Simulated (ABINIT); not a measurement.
Worked example: relaxation of the atoms of Li2O (I4mm, 3 atoms in the cell) in ABINIT.

Level of theory: LDA (PW92), norm-conserving pseudopotentials (PseudoDojo nc-sr-04 LDA standard) (plane waves; ABINIT).

This input was run:

```
# Li2O, PseudoDojo nc-sr-04 LDA standard
pp_dirpath "./"
pseudos "Li.upf, O.upf"
acell 3*1.0 Angstrom
rprim
         0.0000000000    2.2984500000    2.2984500000
         2.2984500000    0.0000000000    2.2984500000
         2.2984500000    2.2984500000   -0.0000000000
natom 3
ntypat 2
znucl 3 8
typat 1 1 2
xred
         0.2500000000    0.2500000000    0.2500000000
         0.7500000000    0.7500000000    0.7500000000
         0.0326310000    0.0326310000    0.9673690000
ecut 42
occopt 3
tsmear 0.00073499
nband 11
kptopt 1
ngkpt 8 8 8
nshiftk 1
shiftk 0 0 0
nstep 100
tolvrs 1.0e-11
ionmov 2
ntime 40
tolmxf 0.00389
prtwf 0
prtden 0
prtvol 1
enunit 2
```

Output, abridged:

```
--- !BeginCycle
solver: {iscf: 7, nstep: 100, nline: 4, wfoptalg: 0, }
tolerances: {tolvrs: 1.00E-11, }
...

     iter   Etot(hartree)      deltaE(h)  residm     vres2
 ETOT  1  -30.736436928156    -3.074E+01 8.777E-02 5.361E+02
 ETOT  2  -30.666769313237     6.967E-02 2.904E-03 7.673E+02
 ETOT  3  -30.871197861380    -2.044E-01 5.949E-03 1.158E+01
 ETOT  4  -30.873874293475    -2.676E-03 4.413E-04 8.641E-02
 ETOT  5  -30.873894380265    -2.009E-05 5.086E-05 3.864E-03
   [... 2 lines left out ...]
 ETOT  8  -30.873895281870    -1.770E-09 1.615E-05 2.795E-08
 ETOT  9  -30.873895281874    -4.338E-12 1.964E-05 7.519E-11
 ETOT 10  -30.873895281874     3.979E-13 1.042E-05 1.418E-11
 ETOT 11  -30.873895281874    -5.436E-13 2.427E-05 4.369E-14
 At SCF step   11       vres2   =  4.37E-14 < tolvrs=  1.00E-11 =>converged.

 Cartesian components of stress tensor (hartree/bohr^3)
  sigma(1 1)=  1.46322689E-04  sigma(3 2)=  0.00000000E+00
  sigma(2 2)=  1.46322689E-04  sigma(3 1)=  0.00000000E+00
  sigma(3 3)=  1.74251516E-04  sigma(2 1)=  0.00000000E+00

---OUTPUT-----------------------------------------------------------------------

 Cartesian coordinates (xcart) [bohr]
  2.17172051506550E+00  2.17172051506550E+00  2.17172051506550E+00
  6.51516154519651E+00  6.51516154519651E+00  6.51516154519651E+00
  4.34344103013101E+00  4.34344103013101E+00  2.83461648508410E-01
 Reduced coordinates (xred)
  2.50000000000000E-01  2.50000000000000E-01  2.50000000000000E-01
  7.50000000000000E-01  7.50000000000000E-01  7.50000000000000E-01
   [... lines left out ...]
 At Broyd/MD step   3, gradients are converged :
 Fermi (or HOMO) energy (hartree) =   0.17059   Average Vxc (hartree)=  -0.37703
 Fermi (or HOMO) energy (eV) =   4.64203   Average Vxc (eV)= -10.25950
total_energy        : -3.08758854312085E+01
   [... lines left out ...]
     2        0.011060327499      0.011060327499     -0.011060327499
     3       -0.022120654997     -0.022120654997      0.022120654997

-Cartesian components of stress tensor (GPa)         [Pressure= -5.7750E+00 GPa]
- sigma(1 1)=  5.77490917E+00  sigma(3 2)=  0.00000000E+00
- sigma(2 2)=  5.77490917E+00  sigma(3 1)=  0.00000000E+00
- sigma(3 3)=  5.77513865E+00  sigma(2 1)=  0.00000000E+00

 Calculation completed.
```

The run converged. 

Summary of the result:
- Free energy E − TS = -840.18 eV
- Top of the valence band (on the code's own zero) = 0.62 eV
- Gap on the k-point mesh = 4.86 eV
- Pressure = -5.77 GPa
- Largest force (vector length) = 0.012 eV/Å
- Relaxation steps = 3

The starting cell has typed, rounded lattice constants, without a prior relaxation at this level. Its lattice was rescaled by up to half a per cent. For this run, on top of that: one atom moved by 0.15 angstrom. The relaxation keeps the symmetry of its start, so its end need not be a minimum.

Cost on one core of a shared machine: roughly 3 min.
